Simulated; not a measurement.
**A computed series for WS2: stacking variants**

The reference is WS₂ in the 2H-MoS2 type structure (space group P6_3/mmc, No. 194; a = 3.154 Å, c = 12.137 Å; layered, stacked along the Cartesian z axis).

Each stacking is fully relaxed; shifts [u, v] are in units of the layer's in-plane vectors (at 120° in hexagonal layers), while a₁, a₂ are such vectors taken at 60°. The 180° turn is about an axis along z through a hexagon centre; across the gap, (b) has S over S with the W atoms staggered, and (c) has W over W with the S atoms staggered.

The values are results of PBE-D3(BJ) (plane waves to 420 eV, PAW, no SOC), not measurements.

Candidates:
(a) one layer a cell, next layer shifted by [0, 0], start P-6m2
(b) two layers a cell, second turned by 180° and shifted by (a₁+a₂)/3, start P6_3/mmc
(c) two layers a cell, second turned by 180° and shifted by 2(a₁+a₂)/3, start P6_3/mmc

Before the change:

The volume per atom is 17.43 Å³.

### Question
Order them by volume per atom, highest first.

### Answer
(a) one layer a cell, next layer shifted by [0, 0], start P-6m2 (19.12 Å³), (b) two layers a cell, second turned by 180° and shifted by (a₁+a₂)/3, start P6_3/mmc (19.03 Å³), (c) two layers a cell, second turned by 180° and shifted by 2(a₁+a₂)/3, start P6_3/mmc (17.62 Å³)

No phonon test of stability was made.

The program is an electronic-structure code.
